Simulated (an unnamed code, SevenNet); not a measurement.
**How well does each level of theory give the equilibrium lattice constant a of A15 Nb3Sn (cubic form, which distorts at low temperature)?**

Reference value: 5.289 Å (measured, temperature not stated, no zero-point or thermal correction; as tabulated in Priinits et al. (2024), arXiv:2406.00817).

```json
[
 {"level (code)": "SevenNet-0 (SevenNet)", "value (Å)": "5.332"},
 {"level (code)": "SevenNet-l3i5 (SevenNet)", "value (Å)": "5.333"},
 {"level (code)": "LDA (unnamed code)", "value (Å)": "(withheld)"},
 {"level (code)": "PBE (unnamed code)", "value (Å)": "(withheld)"},
 {"level (code)": "PBEsol (unnamed code)", "value (Å)": "5.259"},
 {"level (code)": "PBEsol+SOC (unnamed code)", "value (Å)": "5.258"},
 {"level (code)": "r²SCAN (unnamed code)", "value (Å)": "5.304"},
 {"level (code)": "r²SCAN+SOC (unnamed code)", "value (Å)": "5.304"},
 {"level (code)": "HSE06 (unnamed code)", "value (Å)": "(withheld)"}
]
```

**Question.** Fill in the missing entries.

**Answer.** 
- LDA (unnamed code), value (Å): 5.221
- PBE (unnamed code), value (Å): 5.319
- HSE06 (unnamed code), value (Å): 5.283

Differences against the reference: SevenNet-0 +0.81 %, SevenNet-l3i5 +0.83 %, LDA -1.29 %, PBE +0.57 %, PBEsol -0.57 %, PBEsol+SOC -0.59 %, r²SCAN +0.28 %, r²SCAN+SOC +0.28 %, HSE06 -0.11 %.

The reference's temperature isn't stated, so close values are not ranked against it. Off by more than 1.25 % (a bound picked here): LDA (-1.29 %).

The measured value isn't corrected to a static lattice, so vibrations enter the comparison. A static lattice is as a rule a little smaller than the measured one.  LDA, PBE, PBEsol, PBEsol+SOC, r²SCAN, r²SCAN+SOC, HSE06: symmetry holds this phase in the static calculation, where it need not be a minimum. HSE06: the run has no spin polarisation, so it can have missed a magnetic state. Cutoffs and k meshes differ between the levels. The unnamed code's density-functional and Hartree–Fock values are scalar-relativistic unless marked +SOC, with PAW data made under PBE.

Machine-learned potentials (SevenNet-0, SevenNet-l3i5) are trained on DFT data, which may include these solids.

Differences are worked out from the printed values.
